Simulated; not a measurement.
```xyz
4
Lattice="4.1962 0.0000 0.0000 -2.0981 3.6340 0.0367 0.0000 0.0690 6.8295" Properties=species:S:1:pos:R:3 pbc="T T T"
Cd     0.0000     2.4845     6.8481
Cd     2.0981     1.2383     3.4210
S      0.0000     2.4555     2.5901
S      2.0981     1.2794     5.9926
```

A single point on CdS with a change (tensor shear ε_yz = +1.01 %), its geometry relaxed with PBE.

Method: PBE/PAW, noncollinear with spin-orbit coupling. Γ-centred 9×9×5 mesh, Fermi–Dirac width 0.05 eV.

### Question
Predict the electron mass, width of the top valence band, gap character and band gap.

### Answer
The electron mass comes out as 0.12 mₑ along z, 0.13 mₑ across (at Γ). The width of the top valence band comes out as 1.53 eV and the gap character is direct at Γ. The band gap is 1.08 eV.

Single points use the geometry relaxed with PBE. The cells carry an imposed strain or load. Effective masses come from finite differences of ±0.01 Å⁻¹. No phonon test of stability was made. The cell was made from CdS in the wurtzite structure (space group P6_3mc, No. 186) by this change: tensor shear ε_yz = +1.01 %.
